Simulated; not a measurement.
Gap of wurtzite InP, (11-20) cell, strained to MgS (InP held in this type, which need not be the stable form; held in plane at the PBE lattice of wurtzite MgS, itself not the stable rock-salt form), on one geometry relaxed at PBE.

Values marked by level come from r2SCAN (plane waves to 500 eV, PAW); HSE06 (plane waves to 420 eV, PAW). Geometries and values that name no level are of the first. No spin–orbit coupling. Its k-point mesh 5×5×7, Fermi–Dirac width 0.01 eV. HSE06 ran on meshes of its own (3×3×5); its edges and gaps are taken over the mesh and over extra points off it, mostly where PBE has its edges.

| level | gap (eV) |
|---|---|
| r2SCAN | [?] |
| HSE06 | 1.11 |

Complete the blanks.


- r2SCAN, gap (eV): 0.74
